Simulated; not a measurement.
**PBE against r2SCAN: SrTiO3, strain tensor (xx, yy, zz, yz, xz, xy) = (+0.36, +0.71, +0.48, +0.11, −0.01, +1.24) %**

The reference is SrTiO3 in the cubic perovskite structure (space group Pm-3m, No. 221; a = 3.9365 Å). Axes: x, y, z lie along the cube axes.

(Cell as relaxed with PBE.)

Levels (PAW): PBE (420 eV, without spin-orbit coupling); r2SCAN (500 eV, no SOC).

Each level relaxes its own structure.

```
base                      PBE    r2SCAN
-------------------  --------  --------
volume per atom      12.20 Å³  11.93 Å³
lattice parameter a   3.936 Å   3.907 Å
band gap              1.84 eV   2.26 eV
```

Modification: strain tensor (xx, yy, zz, yz, xz, xy) = (+0.36, +0.71, +0.48, +0.11, −0.01, +1.24) %; the atoms relax in the strained cell.

| quantity | PBE | r2SCAN |
|---|---|---|
| pressure (mean of the normal stresses, compression positive) | -2.50 GPa | … |
| energy relative to the base (free energy F) | +4.1 meV/atom | … |
| band gap | 1.75 eV | … |

Question: Given the PBE results, estimate those of r2SCAN.

Answer: 
- pressure (mean of the normal stresses, compression positive), r2SCAN: -2.78 GPa
- energy relative to the base (free energy F), r2SCAN: +4.5 meV/atom
- band gap, r2SCAN: 2.17 eV

PBE's pressure lies 0.28 GPa above r2SCAN's; PBE's energy relative to the base lies 0.4 meV/atom below r2SCAN's; PBE's band gap lies 0.412 eV below r2SCAN's. Neither level is exact; r2SCAN is the comparison here, not a measurement.

Whether these cells are dynamically stable was not tested. All final runs are without spin polarisation. Many cubic perovskites are stable only at high temperature; tilts and polar distortions were not tested.
